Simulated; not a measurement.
zinc blende GaAs, (001) cell, strained to InAs (held in plane at the lattice of InAs): strain +7.75 and +7.75 % in plane, -6.93 % along the normal after relaxing.

```yaml
crystal:
  lattice:
    - [4.37775, 0.00000, 0.00000]
    - [0.00000, 4.37775, 0.00000]
    - [0.00000, 0.00000, 5.34749]
  atoms:
    - { symbol: Ga, position: [0.00000, 0.00000, 0.00000] }
    - { symbol: As, position: [0.50000, 0.00000, 0.25000] }
    - { symbol: Ga, position: [0.50000, 0.50000, 0.50000] }
    - { symbol: As, position: [0.00000, 0.50000, 0.75000] }
```

Methods: PBE (plane waves to 420 eV, PAW); r2SCAN (plane waves to 500 eV, PAW); PBE with spin-orbit coupling (plane waves to 420 eV, PAW); HSE06 (plane waves to 420 eV, PAW); HSE06 with spin-orbit coupling (plane waves to 420 eV, PAW). Geometries and values that name no level are of the first. Values not marked SOC have no spin–orbit coupling; PBE gaps are too small against experiment. Its k-point mesh 7×7×6, Fermi–Dirac width 0.01 eV. HSE06 ran on meshes of its own (5×5×4, 4×4×3); its edges and gaps are taken over the mesh and over extra points off it, mostly where PBE has its edges.

All levels ran on one geometry.

```json
[
 {"level": "PBE", "mesh": "7×7×6", "gap (eV)": "under 0.05", "valence edge over the mean potential (eV)": "–", "conduction edge (eV)": "–"},
 {"level": "r2SCAN", "mesh": "7×7×6", "gap (eV)": "under 0.05", "valence edge over the mean potential (eV)": "–", "conduction edge (eV)": "–"},
 {"level": "HSE06", "mesh": "5×5×4", "gap (eV)": "?", "valence edge over the mean potential (eV)": "–", "conduction edge (eV)": "–"},
 {"level": "PBE+SOC", "mesh": "7×7×6", "gap (eV)": "under 0.05", "valence edge over the mean potential (eV)": "–", "conduction edge (eV)": "–"},
 {"level": "HSE06+SOC", "mesh": "4×4×3", "gap (eV)": "?", "valence edge over the mean potential (eV)": "–", "conduction edge (eV)": "–"}
]
```

Problem. Complete the blanks.

Solution. 
- HSE06, gap (eV): 0.08
- HSE06+SOC, gap (eV): 0.07
